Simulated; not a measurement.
# LiCl: response to strain

The parent structure is LiCl in the rock salt structure (space group Fm-3m, No. 225).

```
LiCl
1.0
    0.00000     2.57519     2.57519
    2.57519     0.00000     2.57519
    2.57519     2.57519     0.00000
Li Cl
1 1
Direct
  0.00000   0.00000   0.00000
  0.50000   0.50000   0.50000
```

Cartesian axes are those of the cell as printed.

Strains are applied to the cell and any free atomic positions relax; under biaxial strain the out-of-plane vector relaxes too.

Calculations: PBE (PAW; 420 eV plane waves; no SOC).

Candidates:
(a) biaxial strain +2.50 %, plane normal [001], relaxed out of plane
(b) biaxial strain +1.00 %, plane normal [001], relaxed out of plane
(c) biaxial strain +3.00 %, plane normal [001], relaxed out of plane

Notes on the quantities. energy relative to the base: free energy F.

Task: Order them by energy relative to the base, lowest first.

Result: (b) biaxial strain +1.00 %, plane normal [001], relaxed out of plane (+0.6 meV/atom), (a) biaxial strain +2.50 %, plane normal [001], relaxed out of plane (+3.3 meV/atom), (c) biaxial strain +3.00 %, plane normal [001], relaxed out of plane (+4.6 meV/atom)

Stability against distortions was not tested.
